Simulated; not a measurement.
A 97-atom cell of Al on the Zr site + 1 H in tetragonal ZrO2, charge 0, off equilibrium (a step of a relaxation). Method: PBE, PAW (plane waves to 420 eV). 2×2×2 shifted k-points, no spin polarisation. The relaxation began from host sites, with small random moves. Other starts of this defect can end lower.

```
97
Lattice="7.242 7.242 0.000 -7.242 7.242 0.000 0.000 0.000 10.566" Properties=species:S:1:pos:R:3 pbc="T T T"
Al     0.022     0.169     0.098
Zr    -1.788     1.824     2.632
Zr     1.798     1.796     2.638
Zr    -0.017     3.582     0.019
O     -0.021     1.786     1.043
O      0.001     1.820     3.672
O     -1.828     3.634     1.616
O     -1.804     3.635     4.271
O      1.821     3.624     1.623
O      1.810     3.638     4.273
O     -0.006     5.415     1.013
O      0.004     5.439     3.659
Zr    -0.012     0.012     5.277
Zr    -1.791     1.825     7.936
Zr     1.788     1.827     7.955
Zr     0.012     3.631     5.289
O     -0.005     1.810     6.301
O     -0.001     1.843     8.973
O     -1.809     3.628     6.920
O     -1.822     3.634     9.551
O      1.798     3.631     6.907
O      1.808     3.620     9.549
O     -0.018     5.442     6.304
O     -0.002     5.445     8.945
Zr    -3.633     3.629    -0.001
Zr    -5.451     5.439     2.621
Zr    -1.810     5.447     2.650
Zr    -3.692     7.234     0.001
O     -3.633     5.441     1.004
O     -3.632     5.440     3.652
O     -5.420     7.268     1.633
O     -5.437     7.260     4.277
O     -1.817     7.242     1.627
O     -1.808     7.242     4.264
O     -3.609     9.056     1.018
O     -3.616     9.052     3.669
Zr    -3.620     3.622     5.267
Zr    -5.349     5.455     7.869
Zr    -1.793     5.451     7.930
Zr    -3.618     7.260     5.271
O     -3.618     5.443     6.298
O     -3.613     5.453     8.941
O     -5.413     7.255     6.919
O     -5.581     7.194     9.617
O     -1.810     7.253     6.903
O     -1.833     7.244     9.560
O     -3.626     9.056     6.310
O     -3.644     9.043     8.943
Zr     3.601     3.614     0.012
Zr     1.824     5.426     2.635
Zr     5.410     5.465     2.587
Zr     3.686     7.261    -0.003
O      3.641     5.426     1.021
O      3.626     5.434     3.654
O      1.826     7.239     1.620
O      1.810     7.248     4.262
O      5.375     7.275     1.650
O      5.432     7.238     4.269
O      3.604     9.071     1.003
O      3.613     9.072     3.663
Zr     3.618     3.621     5.280
Zr     1.798     5.432     7.926
Zr     5.330     5.467     7.872
Zr     3.620     7.257     5.267
O      3.617     5.443     6.293
O      3.597     5.426     8.934
O      1.810     7.249     6.908
O      1.834     7.251     9.566
O      5.411     7.256     6.893
O      5.572     7.169     9.608
O      3.632     9.062     6.308
O      3.635     9.046     8.948
Zr     0.000     7.214     0.001
Zr    -1.818     9.046     2.652
Zr     1.809     9.044     2.650
Zr    -0.026    10.778     0.023
O      0.005     9.024     1.037
O     -0.001     9.051     3.667
O     -1.758    10.867     1.620
O     -1.811    10.865     4.263
O      1.777    10.871     1.628
O      1.799    10.881     4.258
O     -0.013    12.805     0.812
O     -0.002    12.684     3.615
Zr     0.002     7.251     5.282
Zr    -1.821     9.052     7.925
Zr     1.809     9.060     7.930
Zr    -0.011    10.868     5.280
O      0.001     9.058     6.311
O     -0.006     9.060     8.959
O     -1.820    10.861     6.907
O     -1.805    10.880     9.558
O      1.823    10.857     6.899
O      1.788    10.885     9.551
O      0.004    12.686     6.303
O     -0.015    12.562     8.800
H     -0.071    -1.617    -0.814
```

Q: Which atoms (counted from 1) feel the largest forces, and how much energy is released by the end of this relaxation?

A: 
| atom | Fx | Fy | Fz | size (eV/Å) |
|---|---|---|---|---|
| O5 | 0.04 | -0.73 | -0.35 | 0.81 |
| O92 | -0.54 | -0.19 | 0.05 | 0.57 |
| O83 | -0.05 | 0.36 | -0.39 | 0.53 |
| O18 | -0.11 | 0.45 | -0.18 | 0.50 |
| O95 | -0.02 | 0.00 | -0.49 | 0.49 |
Relaxation lowers the energy by 0.77 eV.
